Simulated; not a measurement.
A structure of (MgSe)6/(KF)6 rock salt (001) superlattice on MgSe off equilibrium:

```
CELL_PARAMETERS angstrom
      3.89453     0.00000     0.00000
      0.00000     3.89453     0.00000
      0.00000     0.00000    32.58563
ATOMIC_POSITIONS crystal
  Mg 0.00000 0.00000 0.00000
  Se 0.50000 0.50000 0.00000
  Mg 0.50000 0.50000 0.08451
  Se 0.00000 0.00000 0.08451
  Mg 0.00000 0.00000 0.16901
  Se 0.50000 0.50000 0.16901
  Mg 0.50000 0.50000 0.25352
  Se 0.00000 0.00000 0.25352
  Mg 0.00000 0.00000 0.33803
  Se 0.50000 0.50000 0.33803
  Mg 0.50000 0.50000 0.42253
  Se 0.00000 0.00000 0.42253
  K  0.00000 0.00000 0.50587
  F  0.50000 0.50000 0.50587
  K  0.50000 0.50000 0.58803
  F  0.00000 0.00000 0.58803
  K  0.00000 0.00000 0.67019
  F  0.50000 0.50000 0.67019
  K  0.50000 0.50000 0.75235
  F  0.00000 0.00000 0.75235
  K  0.00000 0.00000 0.83451
  F  0.50000 0.50000 0.83451
  K  0.50000 0.50000 0.91667
  F  0.00000 0.00000 0.91667
```

Computed with PBE (plane waves to 420 eV, PAW). No spin–orbit coupling. Its k-point mesh 6×6×1, Fermi–Dirac width 0.01 eV.

Q: What forces act on the atoms (eV/Å, in the order given), and what is the pressure?

A: 
```json
[
 {"atom": "Mg1", "Fx": "0.000", "Fy": "0.000", "Fz": "-0.105"},
 {"atom": "Se2", "Fx": "0.000", "Fy": "0.000", "Fz": "1.516"},
 {"atom": "Mg3", "Fx": "0.000", "Fy": "0.000", "Fz": "-0.096"},
 {"atom": "Se4", "Fx": "0.000", "Fy": "0.000", "Fz": "-0.050"},
 {"atom": "Mg5", "Fx": "0.000", "Fy": "0.000", "Fz": "0.007"},
 {"atom": "Se6", "Fx": "0.000", "Fy": "0.000", "Fz": "0.007"},
 {"atom": "Mg7", "Fx": "0.000", "Fy": "0.000", "Fz": "-0.007"},
 {"atom": "Se8", "Fx": "0.000", "Fy": "0.000", "Fz": "-0.007"},
 {"atom": "Mg9", "Fx": "0.000", "Fy": "0.000", "Fz": "0.096"},
 {"atom": "Se10", "Fx": "0.000", "Fy": "0.000", "Fz": "0.050"},
 {"atom": "Mg11", "Fx": "0.000", "Fy": "0.000", "Fz": "0.105"},
 {"atom": "Se12", "Fx": "0.000", "Fy": "0.000", "Fz": "-1.516"},
 {"atom": "K13", "Fx": "0.000", "Fy": "0.000", "Fz": "1.768"},
 {"atom": "F14", "Fx": "0.000", "Fy": "0.000", "Fz": "-0.570"},
 {"atom": "K15", "Fx": "0.000", "Fy": "0.000", "Fz": "0.010"},
 {"atom": "F16", "Fx": "0.000", "Fy": "0.000", "Fz": "0.040"},
 {"atom": "K17", "Fx": "0.000", "Fy": "0.000", "Fz": "-0.001"},
 {"atom": "F18", "Fx": "0.000", "Fy": "0.000", "Fz": "-0.003"},
 {"atom": "K19", "Fx": "0.000", "Fy": "0.000", "Fz": "0.001"},
 {"atom": "F20", "Fx": "0.000", "Fy": "0.000", "Fz": "0.003"},
 {"atom": "K21", "Fx": "0.000", "Fy": "0.000", "Fz": "-0.010"},
 {"atom": "F22", "Fx": "0.000", "Fy": "0.000", "Fz": "-0.040"},
 {"atom": "K23", "Fx": "0.000", "Fy": "0.000", "Fz": "-1.768"},
 {"atom": "F24", "Fx": "0.000", "Fy": "0.000", "Fz": "0.570"}
]
```

Pressure: 0.27 GPa.
